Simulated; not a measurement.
# Sensitivity of a calculation on the (101) slab of CuI (cut from a parent of space group no. 216; 16 atoms in the cell) to its settings

```
CELL_PARAMETERS angstrom
      6.11050     0.00000     0.00000
      0.00000     8.64155     0.00000
      0.00000     0.00000    22.41700
ATOMIC_POSITIONS crystal
  Cu 0.00000 0.62500 0.45229
  Cu 0.50000 0.37500 0.35687
  Cu 0.00000 0.12500 0.45229
  Cu 0.50000 0.87500 0.35687
  Cu 0.00000 0.12500 0.64313
  Cu 0.50000 0.87500 0.54771
  Cu 0.00000 0.62500 0.64313
  Cu 0.50000 0.37500 0.54771
  I  0.25000 0.37500 0.45229
  I  0.75000 0.12500 0.35687
  I  0.25000 0.87500 0.45229
  I  0.75000 0.62500 0.35687
  I  0.25000 0.87500 0.64313
  I  0.75000 0.62500 0.54771
  I  0.25000 0.37500 0.64313
  I  0.75000 0.12500 0.54771
```

Base run A: PBEsol, PAW files made with PBE, self-consistent single point.

Its settings: basis.ecutwfc = 420 eV; kpoints.mp_grid.grid = 3 3 1; hamiltonian.xc = pbesol; hamiltonian.pseudopotentials = {kind: paw} (the program's default PAW files); scf.occupations.method = methfessel_paxton; scf.occupations.width = 0.05 eV.

The starting cell has typed, rounded lattice constants, without a prior relaxation at this level. The slab is cut from that crystal, and its faces are unrelaxed. Its lattice was rescaled in the plane by a random factor within 2.5 % of one. Spin-orbit coupling is off. Spin polarisation is off, though cut faces can carry moments; a gap of a slab can lie between surface states. In the base run, forces exceed 1 eV/Å.

ΔF is the free energy per atom less that of run A. A dash stands where there is no value to compare (another energy zero or no entropy term, no result, no spin, no clean gap, or a mesh too coarse for one). Total energies depend on the potentials, the functional and any Hubbard or dispersion term, so they are compared only between runs that share all of them.

Run A gave: largest force (eV/Å) 1.136; gap on the mesh (eV) 1.058.

Runs:
- B: hamiltonian.xc: pbesol → pbe [PBE]
- C: vacuum of 5 angstrom (first run: 16 Å)
- D: hamiltonian.hubbard.sites: default → [{species: Cu, l: d, u_eff: 4.0}] eV; hamiltonian.hubbard.projectors: default → ortho-atomic [PBEsol+U]
- E: scf.mixing.algorithm: default (the program chose MSR1) → anderson; scf.mixing.beta: default → 0.3
- F: scf.mixing.preconditioner: default (the program chose Resta) → kerker; scf.mixing.q_tf: default → 0.5
- G: scf.eigensolver.kind: default (the program chose band_cg) → davidson

Question: What does run D change against A?

Answer: The largest force goes from 1.136 to 1.046 eV/Å and the gap on the mesh goes from 1.058 to 1.729 eV.

```json
[
 {"run": "A", "ΔF (meV/atom)": "0.00", "largest force (eV/Å)": "1.136", "gap on the mesh (eV)": "1.058"},
 {"run": "B", "ΔF (meV/atom)": "–", "largest force (eV/Å)": "0.916", "gap on the mesh (eV)": "1.097"},
 {"run": "C", "ΔF (meV/atom)": "1.08", "largest force (eV/Å)": "1.128", "gap on the mesh (eV)": "0.904"},
 {"run": "D", "ΔF (meV/atom)": "–", "largest force (eV/Å)": "1.046", "gap on the mesh (eV)": "1.729"},
 {"run": "E", "ΔF (meV/atom)": "0.00", "largest force (eV/Å)": "1.136", "gap on the mesh (eV)": "1.058"},
 {"run": "F", "ΔF (meV/atom)": "0.00", "largest force (eV/Å)": "1.136", "gap on the mesh (eV)": "1.058"},
 {"run": "G", "ΔF (meV/atom)": "0.00", "largest force (eV/Å)": "1.136", "gap on the mesh (eV)": "1.058"}
]
```

Keys are those of the program.
